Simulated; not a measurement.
# The (100) surface of zinc-blende AlN (a metastable polymorph) in its 1x1 cell (cut with top plane Al, bottom plane Al), relaxed from an ideal cut (the real face may reconstruct), outermost plane spacing 1.10 Å in the ideal cut (one of several cuts of this face), with 1 Al a cell over the bulk's ratio

The numbers are results of PBE (plane waves to 420 eV, PAW), not measurements.

Set-up: 11 atoms, Al6N5, 11.0 Å thick at the start; mesh 8x8x1; 0.025 eV smearing; dipole correction on; all atoms relaxed; symmetry of the start imposed; spin-polarised from one start with parallel moments (other orders not tried), ending with about 0.7 μB a cell, a value that depends on the mesh; orders that need a larger cell were not tried, no spin-orbit, no U. The slab shows no gap over 0.04 eV on its mesh.

```yaml
work_function_of_the_top_face: 5.09 eV
ionisation potential (bulk valence edge below the top vacuum level): 7.13 eV
energy_released_by_relaxation: 0.010 eV
cost: very roughly 4 core-minutes
```
